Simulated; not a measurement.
A structure of MgI2 on MgI2 (MgI2 octahedral (1T); facing atoms over hollows or bridges) off equilibrium:

```xyz
6
Lattice="4.1333 0.0000 0.0000 -2.0667 3.5795 0.0000 0.0000 0.0000 27.9000" Properties=species:S:1:pos:R:3 pbc="T T T"
I      2.0666     1.1932     9.0000
Mg     0.0000     0.0000    10.7000
I      0.0000     2.3864    12.4000
I      2.0666     1.1932    15.5000
Mg     0.0000     0.0000    17.2000
I      0.0000     2.3864    18.9000
```

Calculation: PBE+D3(BJ) (plane waves to 420 eV, PAW). Scalar-relativistic, without spin–orbit coupling. Its k-point mesh 9×9×1, Fermi–Dirac width 0.01 eV. A dipole correction is on.

Q: What forces act on the atoms (eV/Å, in the order given)?

A: 
```json
[
 {"atom": "I1", "Fx": "0.000", "Fy": "0.000", "Fz": "0.106"},
 {"atom": "Mg2", "Fx": "0.000", "Fy": "0.000", "Fz": "0.000"},
 {"atom": "I3", "Fx": "0.000", "Fy": "0.000", "Fz": "-0.324"},
 {"atom": "I4", "Fx": "0.000", "Fy": "0.000", "Fz": "0.324"},
 {"atom": "Mg5", "Fx": "0.000", "Fy": "0.000", "Fz": "-0.001"},
 {"atom": "I6", "Fx": "0.000", "Fy": "0.000", "Fz": "-0.106"}
]
```
